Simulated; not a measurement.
Starting structure for the (001) surface of zinc-blende GaSb, β(4x2): three Ga dimers (bottom of the slab: anion dimers, one H a dimer).

```xyz
66
Lattice="17.5719 0.0000 0.0000 0.0000 8.7860 0.0000 0.0000 0.0000 28.5000" Properties=species:S:1:pos:R:3 pbc="T T T"
Sb     0.0000     0.7370     9.8169
Sb     0.0000     3.6560     9.8169
Sb     4.3930     0.7370     9.8169
Sb     4.3930     3.6560     9.8169
Sb     8.7860     0.7370     9.8169
Sb     8.7860     3.6560     9.8169
Sb    13.1789     0.7370     9.8169
Sb    13.1789     3.6560     9.8169
Ga     2.1965     0.0000    11.1504
Ga     2.1965     4.3930    11.1504
Ga     6.5895     0.0000    11.1504
Ga     6.5895     4.3930    11.1504
Ga    10.9825     0.0000    11.1504
Ga    10.9825     4.3930    11.1504
Ga    15.3754     0.0000    11.1504
Ga    15.3754     4.3930    11.1504
Sb     2.1965     2.1965    12.7035
Sb     2.1965     6.5895    12.7035
Sb     6.5895     2.1965    12.7035
Sb     6.5895     6.5895    12.7035
Sb    10.9825     2.1965    12.7035
Sb    10.9825     6.5895    12.7035
Sb    15.3754     2.1965    12.7035
Sb    15.3754     6.5895    12.7035
Ga     0.0000     2.1965    14.2567
Ga     0.0000     6.5895    14.2567
Ga     4.3930     2.1965    14.2567
Ga     4.3930     6.5895    14.2567
Ga     8.7860     2.1965    14.2567
Ga     8.7860     6.5895    14.2567
Ga    13.1789     2.1965    14.2567
Ga    13.1789     6.5895    14.2567
Sb     0.0000     0.0000    15.8098
Sb     0.0000     4.3930    15.8098
Sb     4.3930     0.0000    15.8098
Sb     4.3930     4.3930    15.8098
Sb     8.7860     0.0000    15.8098
Sb     8.7860     4.3930    15.8098
Sb    13.1789     0.0000    15.8098
Sb    13.1789     4.3930    15.8098
Ga     2.1965     0.0000    17.3630
Ga     2.1965     4.3930    17.3630
Ga     6.5895     0.0000    17.3630
Ga     6.5895     4.3930    17.3630
Ga    10.9825     0.0000    17.3630
Ga    10.9825     4.3930    17.3630
Ga    15.3754     0.0000    17.3630
Ga    15.3754     4.3930    17.3630
Sb     2.1965     2.1965    18.9162
Sb     2.1965     6.5895    18.9162
Sb     6.5895     2.1965    18.9162
Sb     6.5895     6.5895    18.9162
Sb    10.9825     2.1965    18.9162
Sb    10.9825     6.5895    18.9162
Sb    15.3754     2.1965    18.9162
Sb    15.3754     6.5895    18.9162
Ga     0.0000     3.1120    20.3375
Ga     0.0000     5.6740    20.3375
Ga     4.3930     3.1120    20.3375
Ga     4.3930     5.6740    20.3375
Ga     8.7860     3.1120    20.3375
Ga     8.7860     5.6740    20.3375
H      0.0000     0.1210     8.1625
H      4.3930     0.1210     8.1625
H      8.7860     0.1210     8.1625
H     13.1789     0.1210     8.1625
```

Computed with PBE (plane waves to 420 eV, PAW).

Model: 66-atom slab, 12.2 Å thick at the start with caps and adatoms (thin: gaps and levels are the slab's own), 2x3x1 mesh, Fermi-Dirac 0.025 eV, dipole correction, 16 atoms held, the rest relaxed; start symmetry kept, larger cells not searched; no spin, no spin-orbit, no U. Held atoms (counted from 1): 17, 18, 19, 20, 21, 22, 23, 24, 25, 26, 27, 28, 29, 30, 31, 32.

Q: Which atoms move most when this structure relaxes, how far, and what energy is gained?

A: the energy falls by 3.48 eV. It is one candidate, not shown to be the stable structure of the face. Moves over a fifth of the largest (Å, atoms counted from 1):

| atom | Δx | Δy | Δz |
|---|---|---|---|
| Ga57 | -0.25 | 0.02 | -0.75 |
| Ga61 | 0.25 | 0.02 | -0.75 |
| Ga58 | -0.25 | -0.04 | -0.73 |
| Ga62 | 0.25 | -0.04 | -0.73 |
| Ga59 | 0.00 | 0.02 | -0.66 |
| Ga60 | 0.00 | -0.06 | -0.65 |
| Sb54 | 0.39 | 0.05 | 0.16 |
| Sb56 | -0.39 | 0.05 | 0.16 |
| Sb53 | 0.39 | -0.03 | 0.10 |
| Sb55 | -0.39 | -0.03 | 0.10 |
| Sb4 | 0.00 | 0.16 | -0.35 |
| Sb2 | 0.01 | 0.17 | -0.34 |
| Sb6 | -0.01 | 0.17 | -0.34 |
| Sb8 | 0.00 | 0.17 | -0.33 |
| H63 | 0.02 | 0.23 | 0.03 |
| H65 | -0.02 | 0.23 | 0.03 |
| H66 | 0.00 | 0.24 | 0.03 |
| H64 | 0.00 | 0.23 | 0.02 |
| Sb1 | 0.00 | 0.17 | 0.00 |
| Sb3 | 0.00 | 0.17 | 0.00 |
| Sb5 | 0.00 | 0.17 | 0.00 |
| Sb7 | 0.00 | 0.17 | 0.01 |
| Ga46 | 0.11 | 0.04 | 0.12 |
| Ga48 | -0.11 | 0.04 | 0.12 |

Path of the relaxation:

| step | E − E_final (eV) |
|---|---|
| 1 | 3.476 |
| 2 | 1.962 |
| 3 | 0.891 |
| 4 | 0.258 |
| 5 | 0.044 |
| 6 | 0.006 |
| 8 | 0.000 |
